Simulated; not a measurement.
ZnSe under load (space group F-43m), PBE with spin-orbit coupling, rigid bands run with an electronic-structure code. Condition of this run: hydrostatic pressure of 0.8 GPa (compression positive) (the target of the relaxation). Band gap 1.29 eV, N_c = 8.62e17 cm⁻³ and N_v = 2.57e19 cm⁻³ at 300 K, conductivity masses of 0.111 mₑ (electrons) and 0.657 mₑ (holes). Take k_BT = 0.02585 eV.

Q: A film of it is 5 nm thick. Estimate the confinement energies in an infinite well.

A: ħ²π²/(2m t²) = 0.376 eV·nm²/(m/mₑ × t²) gives 136 meV for electrons and 22.9 meV for holes, so the gap would widen to about 1.45 eV. Finite barriers and nonparabolic bands lower this, and with several valleys or bands the heaviest mass along the normal sets the lowest level, not this average.

Q: Find the intrinsic carrier density and the intrinsic Fermi level.

A: n_i = √(N_c N_v) exp(−E_g/2k_BT) = 4.71e18 × exp(−24.95) = 6.9e7 cm⁻³. The level lies (k_BT/2) ln(N_v/N_c) = 44 meV from mid-gap (positive towards the conduction band). Each 0.1 eV added to the gap lowers n_i by a factor of 6.9.

Q: What built-in voltage has an abrupt junction with N_A = 1e16 and N_D = 1e17 cm⁻³, all dopants ionised?

A: V_bi = E_g/e − (k_BT/e) ln(N_c N_v/(N_A N_D)) = 1.29 − 0.02585 × 10.01 = 1.03 V, for the computed gap.

Rigid bands with the computed gap; masses take one relaxation time for all states. Geometry: cell and atoms relaxed with PBEsol.
